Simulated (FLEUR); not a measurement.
A self-consistent single point of CuPt₇ (Fm-3m, 8 atoms in the cell) with FLEUR.

Method: PBEsol, all-electron FLAPW (FLEUR), scalar-relativistic valence run with FLEUR.

The change in words: lattice scaled by 0.98. Reference geometry:
```yaml
crystal:
  lattice:
    - [0.00000, 3.99859, 3.99859]
    - [3.99859, 0.00000, 3.99859]
    - [3.99859, 3.99859, 0.00000]
  atoms:
    - { symbol: Cu, position: [0.50000, 0.50000, 0.50000] }
    - { symbol: Pt, position: [0.00000, 0.00000, 0.00000] }
    - { symbol: Pt, position: [0.00000, 0.50000, 0.00000] }
    - { symbol: Pt, position: [0.50000, 0.00000, 0.00000] }
    - { symbol: Pt, position: [0.50000, 0.00000, 0.50000] }
    - { symbol: Pt, position: [0.00000, 0.50000, 0.50000] }
    - { symbol: Pt, position: [0.00000, 0.00000, 0.50000] }
    - { symbol: Pt, position: [0.50000, 0.50000, 0.00000] }
```

Reference input (self-consistent single point, DFT, PBEsol, all-electron FLAPW (FLEUR), scalar-relativistic valence): Kmax = 4 1/bohr; GmaxXC = 12 1/bohr; xcFunctional = PBEs; jspins = 1; l_soc = F; mode = gauss; fermiSmearingEnergy = 0.00367493 Htr; mesh (inpgen div1-3) = 7 7 7; inpgen gamma flag = false; Gmax = 12 1/bohr; numbands = 0; maxIterBroyd = 15. This run's input differs from it in these lines:

```diff
@@ -3,6 +3,6 @@
 &input film=f /
-0.0000000000 0.7071067812 0.7071067812
+-0.0000000000 0.7071067812 0.7071067812
 0.7071067812 0.0000000000 0.7071067812
 0.7071067812 0.7071067812 0.0000000000
-10.6861397393
+10.4724164635
 1.0 1.0 1.0
@@ -50,5 +50,5 @@
          <bravaisMatrix>
-            <row-1>    0.0000000000000000     7.5562418745098299     7.5562418745098299</row-1>
-            <row-2>    7.5562418745098299     0.0000000000000000     7.5562418745098299</row-2>
-            <row-3>    7.5562418745098299     7.5562418745098299     0.0000000000000000</row-3>
+            <row-1>    0.0000000000000000     7.4051166968913726     7.4051166968913726</row-1>
+            <row-2>    7.4051166968913726     0.0000000000000000     7.4051166968913726</row-2>
+            <row-3>    7.4051166968913726     7.4051166968913726     0.0000000000000000</row-3>
          </bravaisMatrix>
```

Output, abridged:

```
 Iteration:     1   Distance:      23.77242159 me/bohr^3
 Iteration:     2   Distance:      17.24769021 me/bohr^3
 Iteration:     3   Distance:      14.70702086 me/bohr^3
 Iteration:     4   Distance:       7.35650793 me/bohr^3
 Iteration:     5   Distance:       5.25167437 me/bohr^3
   [... 14 lines left out ...]
 Iteration:    20   Distance:       0.00019642 me/bohr^3
 Iteration:    21   Distance:       0.00009245 me/bohr^3
 Iteration:    22   Distance:       0.00002641 me/bohr^3
 Iteration:    23   Distance:       0.00000550 me/bohr^3
 Run finished successfully
 Stop message:
   Structural relaxation: Done

[file out, last iteration]
             iter=     24
[...]
          total density-effective poten   -2.2957590881E+05
          total charge density-energy d   -2.5311397490E+03
 Updated energy parameters for spin:           1
[...]
 fermi energy and band-weighting factors:
   [... 9 lines left out ...]

[...]
FERMIE:
          first approx. to ef    (T=0)  :   0.484170 htr   (energy of the highest occ. eigenvalue)
          number of occ. states  (T=0)  :       1216
          first approx. to seigv (T=0)  : -31.655557 htr
          sum of weights of occ. states :  61.539359
          sum of semicore charge        :   0.000000 e
          fermi energy=   0.48350 har   work function= -13.15663 ev
          number of valence electrons= 123.00000
   [... lines left out ...]
          total moment                 =     0.00000
 Direct bandgap for spin            1 :    1.8382417625826264E-003  Htr
 ---->    free energy=                   -130744.8147480952 htr
   [... lines left out ...]
 TOTAL FORCE FOR ATOM TYPE=  1  X=  7.405   Y=  7.405   Z=  7.405
                       FX_TOT= 0.000000 FY_TOT= 0.000000 FZ_TOT= 0.000000
 TOTAL FORCE FOR ATOM TYPE=  2  X=  0.000   Y=  0.000   Z=  0.000
                       FX_TOT= 0.000000 FY_TOT= 0.000000 FZ_TOT= 0.000000
 TOTAL FORCE FOR ATOM TYPE=  3  X=  3.703   Y=  0.000   Z=  3.703
                       FX_TOT= 0.000000 FY_TOT= 0.000000 FZ_TOT= 0.000000
 Structural relaxation: Done
```

The run converged in 23 iterations. FLEUR gives forces in its relaxation mode, with a further iteration, so its stop message speaks of a relaxation. Against the reference run the total energy drops by 79.0 meV/atom.

The starting cell comes from a database of computed structures (which also holds hypothetical and non-ambient phases and stackings), without a prior relaxation at this level. Its lattice was rescaled by a random factor within 2.5 % of one. For this run, on top of that: lattice scaled by 0.98. Spin-orbit coupling is off. Spin polarisation is off. Values depend on the basis (sphere radii, cutoffs, local orbitals), which need not be converged. The log's line on a gap gives a spacing of levels on this mesh, which the program prints for metals too.

Cost on one core of a shared machine: roughly 8 min.
